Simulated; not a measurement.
The reference is YN in the rock salt structure (space group Fm-3m, No. 225; a = 4.9058 Å). Axes: x, y, z lie along the cube axes.

Computed with PBE (PAW; 420 eV plane waves; no spin-orbit coupling).

Strains are applied to the cell and any free atomic positions relax.

One change was made to it. Results:

The valley order (the lowest conduction-band minima on the path, energy above the VBM, named in the base's zone) changes from X along ⟨100⟩ 0.21 eV to X along [100] 0.20 eV; X along [001] 0.24 eV; the energy increases by 3.1 meV/atom.

Which of these changes matches the shifts?
(A) uniaxial strain ε_zz = +1.50 %
(B) uniaxial strain ε_zz = +2.00 %
(C) uniaxial strain ε_zz = −2.00 %
(D) uniaxial strain ε_zz = +2.50 %

A, uniaxial strain ε_zz = +1.50 %. For comparison, the valley order in the other runs: uniaxial strain ε_zz = +2.50 % gives X along [100] 0.20 eV; X along [001] 0.27 eV; uniaxial strain ε_zz = +2.00 % gives X along [100] 0.20 eV; X along [001] 0.25 eV; uniaxial strain ε_zz = −2.00 % gives X along [001] 0.07 eV; X along [100] 0.14 eV.

The levels and masses belong to the bands next to the band gap. Stability against distortions was not tested.
